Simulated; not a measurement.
Reaction energy: levels of theory

This concerns the reaction energy. Reaction: V3Si (A15 (Cr3Si type)) + 5 Si (diamond) → 3 VSi2 (P6₂22). The sign is products less reactants.

VSi2 (P6₂22), 9 atoms in the cell; spin state with PBE: no moments. Conventional cell: a = b = 4.565 Å, c = 6.368 Å, α = β = 90.00°, γ = 120.00°.

V3Si (A15 (Cr3Si type), Pm-3n), 8 atoms in the cell; spin state with PBE: no moments. Conventional cell: a = 4.7021 Å, b = 4.7021 Å, c = 4.7021 Å, α = 90.00°, β = 90.00°, γ = 90.00°.

Method: PAW, neutral cells at 0 K with nuclei at rest, on structures from PBE. The program runs with its default PAW set. Other levels take these structures. The lattices are those relaxed with PBE, so at other levels the solids can be strained, which adds to the spread. A dispersion term (D3(BJ), or D4 for r2SCAN) was computed beside these levels and is taken off wherever the name lacks it.

```
Level       value (eV)
----------  ----------
PBE              -2.48
PBE+D3(BJ)       -3.40
LDA              -3.17
PBEsol               …
RPBE                 …
```

### Question
Fill in the missing entries.

### Answer

- PBEsol, value (eV): -3.27
- RPBE, value (eV): -2.23

The levels span 1.17 eV, from PBE+D3(BJ) (-3.40) to RPBE (-2.23).
